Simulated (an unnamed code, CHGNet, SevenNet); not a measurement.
# BaO₂ (I4/mmm, No. 139): properties by level of theory

```csv
level (code),equilibrium lattice constant a (Å),lattice parameter c (Å)
CHGNet 0.3.0,3.869,6.965
SevenNet-l3i5,3.866,6.976
LDA (unnamed code),3.734,6.641
PBE-D3(BJ) (unnamed code),3.808,6.848
PBE-D4 (unnamed code),3.810,6.851
HSE06 (unnamed code),3.805,6.861
```

The unnamed code's density-functional and Hartree–Fock values are scalar-relativistic unless marked +SOC, with PAW data made under PBE.

The computed numbers hold no vibrational or temperature effects.

The unnamed code is a first-principles code.
